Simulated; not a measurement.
What pressure 7.5 GPa does to hypothetical P6_3/mmc SnSe2

Consider SnSe2 in the 2H-MoS2 type structure (space group P6_3/mmc, No. 194; a = 3.7694 Å, c = 11.2906 Å; a hypothetical phase, not in the database extracts checked; the MoS2-type layers, stacked along the Cartesian z axis, closed up on relaxation to Se–Se contacts of 3.09 Å between them, so this is no longer a van der Waals layered crystal).

Now apply this change: a hydrostatic pressure of 7.5 GPa.

Calculations: PBEsol-D3(BJ) (PAW, no SOC), earlier PAW set. Γ-centred 14×14×4 mesh, Fermi–Dirac width 0.05 eV.

The c/a ratio increases by 0.043, from 2.995 to 3.038 and the shortest interatomic distance falls by 0.117 bohr to 5.135 bohr. The enthalpy H = E + PV relative to the base's energy comes out as +1.03 eV/atom and the band gap is still zero.

Cost of the whole job for the changed cell (relaxation, final SCF and bands): about 5 core-minutes (a rough figure).

Load acts through the strain it causes; cell and atoms are relaxed under it. Stability against distortions was not tested. No other phases were tried under pressure. All final runs are without spin polarisation.
